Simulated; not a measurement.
**NbAs under a change: uniaxial strain ε_yy = +0.84 %**

The parent structure is NbAs (space group I4_1md, No. 109; a = 3.440 Å, c = 11.593 Å; relaxed with 0.1 eV smearing). Axes: x, y, z lie along a, b, c of the conventional cell.

The change: the cell is stretched by 0.84 % along y with no lateral relaxation; the atoms relax in the strained cell.

Calculations: DFT with PBEsol, PAW potentials and a 420 eV plane-wave cutoff, scalar-relativistic without spin-orbit coupling. Γ-centred 24×24×24 mesh, Fermi–Dirac width 0.1 eV.

```tsv
quantity	base	changed	shift
volume per atom	17.14 Å³	17.29 Å³	+0.144 Å³
shortest interatomic distance	2.603 Å	2.607 Å	+0.004 Å
energy relative to the base (free energy F)	0 meV/atom	+1.1 meV/atom	+1.1 meV/atom
band gap	zero	zero	–
stress (xx, yy, zz, yz, xz, xy; compression positive)	–	(-1.2, -2.4, -1.0, 0.0, 0.0, 0.0) GPa	–
```

Final structure:

```
NbAs
1.0
   -1.71978     1.73423     5.79673
    1.71978    -1.73423     5.79673
    1.71978     1.73423    -5.79673
Nb As
2 2
Cartesian
  0.00000   0.00000  11.57543
  0.00000   1.73423   2.88506
  0.00000   0.00000   4.83718
  1.71978   0.00000   1.94154
```

Whether these cells are dynamically stable was not tested. The final runs are not spin-polarised. NbAs is a Weyl semimetal, so its zero gap is a property of the material; the Weyl points themselves only appear with spin-orbit coupling, which is left out here.
